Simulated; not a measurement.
Slabs of growing thickness of the unreconstructed (111) surface of fcc Au, cut through 3 bonds a cell: one cell (area 7.484 Å²), one k-mesh (15x15x1), Fermi-Dirac smearing 0.1 eV, no spin, all atoms relaxed, both faces alike. ε = E − N × (-13149.28 eV), an offset taken to keep the numbers short.

Computed with PBE (plane waves to 420 eV, PAW).

```json
[
 {"atoms N": "4", "ε (eV)": "0.498", "work function (eV)": "5.21"},
 {"atoms N": "5", "ε (eV)": "0.410", "work function (eV)": "5.19"},
 {"atoms N": "6", "ε (eV)": "0.390", "work function (eV)": "5.20"},
 {"atoms N": "7", "ε (eV)": "0.331", "work function (eV)": "5.14"},
 {"atoms N": "9", "ε (eV)": "0.245", "work function (eV)": "5.17"},
 {"atoms N": "11", "ε (eV)": "0.142", "work function (eV)": "5.18"},
 {"atoms N": "15", "ε (eV)": "?", "work function (eV)": "5.16"}
]
```

Problem. Fit ε = 2Aγ + N δ to the rows given, find the surface energy γ and predict ε for the thickest slab.

Solution. Least squares gives δ = -0.0484 eV an atom and an intercept of 0.675 eV, so γ = 0.675/(2 × 7.484) eV/Å² × 16.02 = 0.72 J/m². For N = 15: 0.675 + 15 × (-0.0484) = -0.051 eV; the run gave -0.048 eV, 0.003 eV from the prediction. Against a separate bulk run in a cell laid along the same planes the thickest slab gives γ = 0.71 J/m².

Left out: N = 2, N = 3 (under 5 Å); 2 runs of this family that did not converge or found no flat vacuum level.
